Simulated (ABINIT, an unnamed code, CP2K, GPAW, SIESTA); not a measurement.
**Code comparison for Li₂Se (Fm-3m, 3 atoms in the cell)**

Band-structure calculation.

```xyz
3
Lattice="0.0000 2.9760 2.9760 2.9760 0.0000 2.9760 2.9760 2.9760 0.0000" Properties=species:S:1:pos:R:3 pbc="T T T"
Li     4.4641     4.4641     4.4641
Li     1.4880     1.4880     1.4880
Se     0.0000     0.0000     0.0000
```

Shared settings, as the unnamed code writes them: kpoints.mp_grid.grid = 7 7 7; scf.occupations.method = fermi_dirac; scf.occupations.width = 0.01 eV. Potentials and cutoffs stand in the table.

```
code                                                                                                                      model  gap along the path (eV)  smallest direct gap (eV)       cutoff
------  -----------------------------------------------------------------------------------------------------------------------  -----------------------  ------------------------  -----------
unnamed                                                                                                  PBE, default PAW files                     2.96                      3.49      default
SIESTA  GGA PBE, numerical atomic orbitals DZP, PseudoDojo PBE standard norm-conserving potentials (rewritten from UPF to PSML)                     3.18                      3.60  grid 400 Ry
GPAW                                                                               PBE, GPAW PAW datasets PBE (gpaw-data 1.0.1)                     2.95                      3.49       600 eV
CP2K                                                    PBE, GPW, DZVP-MOLOPT-SR-GTH basis, GTH-PBE potentials (GTH_POTENTIALS)                     3.40                      3.50  grid 400 Ry
ABINIT                                                 PBE, norm-conserving pseudopotentials (PseudoDojo nc-sr-05 PBE standard)                     2.96                      3.49        86 Ry
```

The spread over the programs that give each value: gap along the path within 0.45 eV; smallest direct gap within 0.11 eV.

SIESTA and CP2K use small atom-centred bases, whose incompleteness enters pressures, forces and empty levels differently from a plane-wave cutoff.

In the gap along the path, CP2K and SIESTA stand apart from the plane-wave programs.

The starting cell comes from a database of computed structures (which also holds hypothetical and non-ambient phases and stackings), without a prior relaxation at this level.

Left out of this page: Quantum ESPRESSO, Elk and FLEUR (not drawn, or without a comparable value).

Keys are those of the unnamed code.
